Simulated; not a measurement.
This concerns the energy of the reaction as written. Reaction: cell B + 32 NiSi (Pnma) → cell A + 64 Si (diamond). The sign is products less reactants.

Cell A: a supercell of 64 sites of NiSi (Pnma) with As on a Si site (6 Ni at 2.31–2.44 Å); an odd number of electrons; spin state with PBE: no moments, k-point mesh 4×2×2.
```yaml
crystal:
  lattice:
    - [6.74586, 0.00000, 0.00000]
    - [0.00000, 10.31419, 0.00000]
    - [0.00000, 0.00000, 11.24233]
  atoms:
    - { symbol: Si, position: [0.37389, 0.41167, 0.28980] }
    - { symbol: Si, position: [0.12500, 0.08910, 0.20786] }
    - { symbol: Si, position: [0.12500, 0.33896, 0.04184] }
    - { symbol: Si, position: [0.37129, 0.15686, 0.45563] }
    - { symbol: Ni, position: [0.12500, 0.25463, 0.34349] }
    - { symbol: Ni, position: [0.37501, 0.24555, 0.15589] }
    - { symbol: Ni, position: [0.37511, 0.49586, 0.09317] }
    - { symbol: Ni, position: [0.12500, 0.00243, 0.40577] }
    - { symbol: Si, position: [0.37427, 0.41088, 0.79324] }
    - { symbol: Si, position: [0.12500, 0.08845, 0.70786] }
    - { symbol: Si, position: [0.12500, 0.33806, 0.54178] }
    - { symbol: Si, position: [0.37458, 0.16081, 0.95842] }
    - { symbol: Ni, position: [0.12500, 0.25375, 0.84380] }
    - { symbol: Ni, position: [0.37224, 0.24411, 0.65786] }
    - { symbol: Ni, position: [0.36943, 0.49821, 0.59519] }
    - { symbol: Ni, position: [0.12500, 0.00432, 0.90622] }
    - { symbol: Si, position: [0.37528, 0.91077, 0.29150] }
    - { symbol: Si, position: [0.12500, 0.58900, 0.20772] }
    - { symbol: Si, position: [0.12500, 0.83909, 0.04207] }
    - { symbol: Si, position: [0.37368, 0.66205, 0.45788] }
    - { symbol: Ni, position: [0.12500, 0.75428, 0.34327] }
    - { symbol: Ni, position: [0.37472, 0.74575, 0.15611] }
    - { symbol: Ni, position: [0.37455, 0.99560, 0.09388] }
    - { symbol: Ni, position: [0.12500, 0.50430, 0.40612] }
    - { symbol: Si, position: [0.37510, 0.91084, 0.79266] }
    - { symbol: Si, position: [0.12500, 0.59036, 0.71028] }
    - { symbol: Si, position: [0.12500, 0.83930, 0.54234] }
    - { symbol: Si, position: [0.37539, 0.66132, 0.95813] }
    - { symbol: Ni, position: [0.12500, 0.75502, 0.84430] }
    - { symbol: Ni, position: [0.37543, 0.74632, 0.65638] }
    - { symbol: Ni, position: [0.37666, 0.99552, 0.59419] }
    - { symbol: Ni, position: [0.12500, 0.50470, 0.90687] }
    - { symbol: Si, position: [0.87611, 0.41167, 0.28980] }
    - { symbol: Si, position: [0.62500, 0.08861, 0.20747] }
    - { symbol: Si, position: [0.62500, 0.33892, 0.04174] }
    - { symbol: Si, position: [0.87871, 0.15686, 0.45563] }
    - { symbol: Ni, position: [0.62500, 0.25294, 0.34224] }
    - { symbol: Ni, position: [0.87499, 0.24555, 0.15589] }
    - { symbol: Ni, position: [0.87489, 0.49586, 0.09317] }
    - { symbol: Ni, position: [0.62500, 0.00461, 0.40606] }
    - { symbol: Si, position: [0.87573, 0.41088, 0.79324] }
    - { symbol: Si, position: [0.62500, 0.08743, 0.71038] }
    - { symbol: As, position: [0.62500, 0.34144, 0.54218] }
    - { symbol: Si, position: [0.87542, 0.16081, 0.95842] }
    - { symbol: Ni, position: [0.62500, 0.25386, 0.84464] }
    - { symbol: Ni, position: [0.87776, 0.24411, 0.65786] }
    - { symbol: Ni, position: [0.88057, 0.49821, 0.59519] }
    - { symbol: Ni, position: [0.62500, 0.00412, 0.90710] }
    - { symbol: Si, position: [0.87472, 0.91077, 0.29150] }
    - { symbol: Si, position: [0.62500, 0.59014, 0.20652] }
    - { symbol: Si, position: [0.62500, 0.83905, 0.04239] }
    - { symbol: Si, position: [0.87632, 0.66205, 0.45788] }
    - { symbol: Ni, position: [0.62500, 0.75480, 0.34366] }
    - { symbol: Ni, position: [0.87528, 0.74575, 0.15611] }
    - { symbol: Ni, position: [0.87545, 0.99560, 0.09388] }
    - { symbol: Ni, position: [0.62500, 0.50668, 0.40290] }
    - { symbol: Si, position: [0.87490, 0.91084, 0.79266] }
    - { symbol: Si, position: [0.62500, 0.58981, 0.70919] }
    - { symbol: Si, position: [0.62500, 0.83863, 0.54133] }
    - { symbol: Si, position: [0.87461, 0.66132, 0.95813] }
    - { symbol: Ni, position: [0.62500, 0.75460, 0.84416] }
    - { symbol: Ni, position: [0.87457, 0.74632, 0.65638] }
    - { symbol: Ni, position: [0.87334, 0.99552, 0.59419] }
    - { symbol: Ni, position: [0.62500, 0.50440, 0.90654] }
```

Cell B: a supercell of 64 sites of Si (diamond, Fd-3m) with As on a Si site (4 Si at 2.44 Å); an odd number of electrons; spin state with PBE: no moments, k-point mesh 2×2×2.
```xyz
64
Lattice="10.9400 0.0000 0.0000 0.0000 10.9400 0.0000 0.0000 0.0000 10.9400" Properties=species:S:1:pos:R:3 pbc="T T T"
Si     1.3642     4.0992     1.3677
Si    -0.0020     0.0020     2.7330
Si     1.3642     1.3677     4.0992
Si    -0.0020     2.7330     0.0020
Si     4.1182     4.0932     4.0932
Si     2.7287    -0.0004    -0.0004
Si     4.1025     1.3675     1.3675
Si     2.7287     2.7354     2.7354
Si     1.3582     4.0932     6.8532
Si     0.0004    -0.0004     8.2113
Si     1.3642     1.3673     9.5758
Si     0.0004     2.7354     5.4637
Si     4.0868     4.0932     9.5818
Si     2.7323     0.0083     5.4673
Si     4.1025     1.3675     6.8375
Si     2.7323     2.7267     8.2076
Si     1.3642     9.5758     1.3673
Si     0.0004     5.4637     2.7354
Si     1.3582     6.8532     4.0932
Si     0.0004     8.2113    -0.0004
Si     4.0868     9.5818     4.0932
Si     2.7323     5.4673     0.0083
Si     4.1025     6.8375     1.3675
Si     2.7323     8.2076     2.7267
Si     1.3582     9.5818     6.8218
Si    -0.0083     5.4673     8.2076
Si     1.3582     6.8218     9.5818
Si    -0.0083     8.2076     5.4673
Si     4.1182     9.5818     9.5818
Si     2.6911     5.4261     5.4261
As     4.1025     6.8375     6.8375
Si     2.6911     8.2489     8.2489
Si     6.8408     4.0992     1.3673
Si     5.4763    -0.0004     2.7354
Si     6.8408     1.3673     4.0992
Si     5.4763     2.7354    -0.0004
Si     9.5726     4.0992     4.0992
Si     8.2070     0.0020     0.0020
Si     9.5725     1.3675     1.3675
Si     8.2070     2.7330     2.7330
Si     6.8468     4.0932     6.8218
Si     5.4726     0.0083     8.2076
Si     6.8408     1.3677     9.5758
Si     5.4726     2.7267     5.4673
Si     9.5723     4.0992     9.5758
Si     8.2046    -0.0004     5.4637
Si     9.5725     1.3675     6.8375
Si     8.2046     2.7354     8.2113
Si     6.8408     9.5758     1.3677
Si     5.4726     5.4673     2.7267
Si     6.8468     6.8218     4.0932
Si     5.4726     8.2076     0.0083
Si     9.5723     9.5758     4.0992
Si     8.2046     5.4637    -0.0004
Si     9.5725     6.8375     1.3675
Si     8.2046     8.2113     2.7354
Si     6.8468     9.5818     6.8532
Si     5.5139     5.4261     8.2489
Si     6.8468     6.8532     9.5818
Si     5.5139     8.2489     5.4261
Si     9.5726     9.5758     9.5758
Si     8.2133     5.4673     5.4673
Si     9.5725     6.8375     6.8375
Si     8.2133     8.2076     8.2076
```

Reference: Si (diamond, Fd-3m), 64 atoms in the cell, the relaxed perfect crystal repeated, atoms not moved again, k-point mesh 2×2×2 on the run's own vectors.

Reference: NiSi (Pnma), 64 atoms in the cell, the relaxed perfect crystal repeated, atoms not moved again; spin state with PBE: no moments, k-point mesh 4×2×2 on the run's own vectors.

All numbers come from an electronic-structure code, plane waves with PAW, the program's default PAW set, cutoff 420 eV, 500 eV for r2SCAN. The structures are at rest with PBE, within the held lattices; other levels are single points on them. Neutral cells; Fermi-Dirac smearing of at most 0.05 eV in the solids, energies taken to zero width. The lattices are those relaxed with PBE, so at other levels the solids can be strained, which adds to the spread. Larger cells are relaxed from a start prepared with the learned potential CHGNet, on a coarser mesh till forces fall under 0.03 eV/Å, which some starts already meet. A dispersion term (D3(BJ), or D4 for r2SCAN) was computed beside these levels and is taken off wherever the name lacks it. The PAW files were made for PBE and serve at the other functionals too. Space groups of crystals are read within 0.01 Å. No zero-point or thermal terms. No structure search was made; lower ones may exist. No correction for cell size. Cell A has symmetry Pm within 0.02 Å and got no random move, so less symmetric positions, which may lie lower, weren't tried.

Q: Give the value at the level r2SCAN.

A: 0.23 eV, for cell B + 32 NiSi (Pnma) → cell A + 64 Si (diamond).

Q: List the value at the remaining levels and say how far they part.

A: 
```json
[
 {"Method": "PBE", "value (eV)": "0.36", "less r2SCAN": "0.13"}
]
```

The levels shown span 0.13 eV, from r2SCAN (0.23) to PBE (0.36).
